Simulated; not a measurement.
We consider rock-salt GaN (model structure), described by PBE-D3(BJ) (plane waves, PAW).

Numerical settings: plane-wave cutoff 500 eV, 16×16×16 k mesh, Fermi–Dirac smearing 0.05 eV, scalar-relativistic PAW data made under PBE.

Cell (relaxed at this level):

GaN has the cubic space group Fm-3m (No. 225), the rock salt structure, Pearson symbol cF8. Lattice parameters: a = 4.234 Å, b = 4.234 Å, c = 4.234 Å, α = 90.00°, β = 90.00°, γ = 90.00°. Ga on 4a is surrounded by 6 N at 2.117 Å (octahedral). N on 4b has 6 Ga at 2.117 Å (octahedral). (Neighbours: up to the widest gap in distance over summed covalent radii, below 1.35, at either atom; cation-cation and far metal-metal contacts left out.)
(The calculation used a cell of 2 atoms; values per cell refer to that cell.)

Q: Estimate the band gap that the calculation returns.

A: 
band gap: 0.57 eV (on the SCF k mesh)

Note: the relaxation could raise the start's symmetry but not lower it, so the cell can be a saddle point.

Spin–orbit coupling is not included.

The computed numbers hold no vibrational or temperature effects.

It cost about 23 core-seconds (a rough figure) of CPU time.

A model structure was made by putting elements into a prototype or built by hand; it is no filed structure, need not be a known phase, and can be a saddle point held by its symmetry.
